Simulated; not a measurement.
Input and output of a self-consistent single point for MgB2 (P1, 3 atoms in the cell) (unnamed code).

Method: PBE, PAW files (plane waves; the unnamed code).

The change in words: atoms moved at random. Reference geometry:
```
MgB2
1.0
    1.54500    -2.67602     0.00000
    1.54500     2.67602     0.00000
    0.00000     0.00000     3.52000
Mg B
1 2
Cartesian
  0.00000   0.00000   0.00000
  1.54500   0.89201   1.76000
  1.54500  -0.89201   1.76000
```

Reference input (self-consistent single point, DFT, PBE, plane waves, PAW files): kpoints.mp_grid.grid = 12 12 9; hamiltonian.xc = pbe; hamiltonian.pseudopotentials = {kind: paw} (an earlier, softer set of the program's PAW files); scf.occupations.method = fermi_dirac; scf.occupations.width = 0.05 eV. This run's input differs from it in these lines:

Unnamed-code input:
```diff
@@ -3,9 +3,9 @@
   lattice:
-    - [1.54500000, -2.67601850, 0.00000000]
-    - [1.54500000, 2.67601850, 0.00000000]
+    - [1.54500000, -2.67601800, 0.00000000]
+    - [1.54500000, 2.67601800, 0.00000000]
     - [0.00000000, 0.00000000, 3.52000000]
   atoms:
-    - { symbol: Mg, position: [0.00000000, 0.00000000, 0.00000000] }
-    - { symbol: B, position: [0.33333333, 0.66666667, 0.50000000] }
-    - { symbol: B, position: [0.66666667, 0.33333333, 0.50000000] }
+    - { symbol: Mg, position: [0.00549800, 0.00409300, 0.00086200] }
+    - { symbol: B, position: [0.32328200, 0.65247700, 0.49616300] }
+    - { symbol: B, position: [0.67122100, 0.34343000, 0.50297500] }
 kpoints:
```

Output, abridged:

```
SCF iter   1: F=—  HF=-2237.021094 eV  |F-HF|=—  |Δ(HF+E_count)|=         —  Δρ=7.63e-2  dr2=2.85e0  ethr=3.10e-3  ⟨swp⟩=5.6  Hψ=41269  notcnv=0
all-band conjugate gradients solve this SCF's bands
preconditioner: auto → none
SCF iter   2: F=—  HF=-2236.392862 eV  |F-HF|=—  |Δ(HF+E_count)|=   6.28e-1  Δρ=4.47e-2  dr2=1.08e0  ethr=3.10e-3  ⟨swp⟩=2.0  Hψ=15942  notcnv=0  defer=1
   [... lines left out ...]
SCF iter   5: F=—  HF=-2236.011275 eV  |F-HF|=—  |Δ(HF+E_count)|=   7.45e-5  Δρ=2.04e-4  dr2=1.77e-5  ethr=2.18e-6  ⟨swp⟩=2.8  Hψ=12401  notcnv=0  defer=1
SCF iter   6: F=—  HF=-2236.011305 eV  |F-HF|=—  |Δ(HF+E_count)|=   2.96e-5  Δρ=3.96e-5  dr2=4.58e-7  ethr=1.11e-7  ⟨swp⟩=2.2  Hψ=10302  notcnv=0  defer=1
SCF iter   7: F=—  HF=-2236.011305 eV  |F-HF|=—  |Δ(HF+E_count)|=   4.23e-8  Δρ=1.79e-5  dr2=1.25e-7  ethr=6.25e-10  ⟨swp⟩=6.1  Hψ=40162  notcnv=0
SCF iter   8: F=-2236.011305 eV  HF=-2236.011305 eV  |F-HF|=3.21e-10  |Δ(HF+E_count)|=   3.44e-8  Δρ=1.47e-6  dr2=5.97e-10  ethr=6.25e-10  ⟨swp⟩=4.0  Hψ=22980  notcnv=0
SCF 1 converged in 8 iterations: F = -2236.011305 eV  dr2 = 5.97e-10
Free energy (F): -2236.011305 eV
Internal energy: -2236.006330 eV  (E = F + TS)
E sigma→0 (E₀):  -2236.008818 eV
Entropy (-TS):   -0.004974 eV (-1.658 meV/atom)
Fermi energy:    9.120447 eV
--- Forces (eV/Å), atoms counted from 1 ---
  atom   1  Mg    -0.10286074     0.01990084    -0.03007042
  atom   2  B      0.37352809     0.09285904     0.23872025
  atom   3  B     -0.27066796    -0.11276075    -0.20864156
--- Stress (GPa, compression-positive) ---
       -1.526162      -0.402313       0.058081
       -0.402313      -1.542717       0.023550
        0.058081       0.023550      -0.337001
  P = ⅓ Tr σ = -1.1353 GPa (-11.353 kbar)
  The stress holds the Pulay correction. Without it, at fixed plane waves, as pw.x and ABINIT print it: P = -1.2561 GPa
```

The run converged in 8 iterations. Against the reference run the free energy goes up by 5.3 meV/atom, the pressure goes from -1.51 to -1.14 GPa and the largest force goes from 0.000 to 0.453 eV/Å.

The starting cell has typed, rounded lattice constants, without a prior relaxation at this level. For this run, on top of that: atoms moved at random. The unnamed code's pressure includes its estimate of the finite-basis (Pulay) stress.

Cost on one core of a shared machine: roughly 40 s.
